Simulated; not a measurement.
# A computed series for Ca(OH)2: pressure series

The parent structure is Ca(OH)2 (space group P-3m1, No. 164; layered).

```cif
data_H2CaO2
_chemical_formula_sum 'Ca1 H2 O2'
_space_group_name_H-M_alt 'P-3m1'
_space_group_IT_number 164
_space_group_name_Hall '-P 3 2"'
_cell_length_a 3.56116
_cell_length_b 3.56116
_cell_length_c 4.76765
_cell_angle_alpha 90.000
_cell_angle_beta 90.000
_cell_angle_gamma 120.000
loop_
_atom_site_label
_atom_site_type_symbol
_atom_site_symmetry_multiplicity
_atom_site_Wyckoff_symbol
_atom_site_fract_x
_atom_site_fract_y
_atom_site_fract_z
_atom_site_occupancy
Ca1 Ca 1 a 0.00000 0.00000 0.00000 1
H1 H 2 d 0.33333 0.66667 0.44336 1
O1 O 2 d 0.33333 0.66667 0.23881 1
```

Cell and atoms are relaxed at each pressure.

All numbers come from PBEsol (PAW, no spin-orbit coupling).

| case | width of the top valence band | gap character | c/a ratio | shortest interatomic distance |
|---|---|---|---|---|
| base | 0.94 eV | direct at Γ | 1.339 | 0.975 Å |
| pressure −2 GPa | 0.72 eV | direct at Γ | 1.411 | 0.974 Å |
| pressure −1 GPa | 0.86 eV | direct at Γ | 1.359 | 0.975 Å |
| pressure 1.8 GPa | 1.00 eV | direct at Γ | 1.317 | 0.975 Å |
| pressure 4.2 GPa | 0.99 eV | direct at Γ | 1.300 | 0.975 Å |
| pressure 9 GPa | ___ | direct at Γ | ___ | 0.975 Å |
| pressure 18 GPa | 0.97 eV | – | 1.266 | 0.974 Å |
| pressure 30 GPa | 1.03 eV | indirect, K → M | 1.257 | 0.972 Å |
| pressure 45 GPa | 1.14 eV | indirect, K → M | 1.253 | 0.969 Å |
| pressure 60 GPa | 1.29 eV | indirect, K → M | 1.258 | 0.968 Å |

Question: Complete the table.

Answer: 
- pressure 9 GPa, width of the top valence band: 0.98 eV
- pressure 9 GPa, c/a ratio: 1.282

Load acts through the strain it causes; cell and atoms are relaxed under it. Stability against distortions was not tested. No other phases were tried under pressure. No dispersion term is included in the PBEsol runs.
